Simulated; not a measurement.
Start of a relaxation of a free linear chain of Rh atoms:

```
CELL_PARAMETERS angstrom
     11.00000     0.00000     0.00000
      0.00000    11.00000     0.00000
      0.00000     0.00000     4.60000
ATOMIC_POSITIONS crystal
  Rh 0.50000 0.50000 0.00000
  Rh 0.50000 0.50000 0.50000
```
Starting moments (μB, in the order of the record's atoms Rh Rh): 1.0 1.0.

All values below come from PBE (plane waves to 420 eV, PAW). Mesh 1×1×66. Collinear spin, started with parallel moments. It repeats along c; a and b span vacuum. A hypothetical model. Fermi–Dirac width 0.02 eV. The period is free; the symmetry of the start keeps the chain straight and evenly spaced, so pairing and zigzags aren't tested.

Task: What does it relax into, and how much energy is released?

Result: The free energy falls by 0.050 eV a period.

```
CELL_PARAMETERS angstrom
     11.00000     0.00000     0.00000
      0.00000    11.00000     0.00000
      0.00000     0.00000     4.48193
ATOMIC_POSITIONS crystal
  Rh 0.50000 0.50000 0.00000
  Rh 0.50000 0.50000 0.50000
```
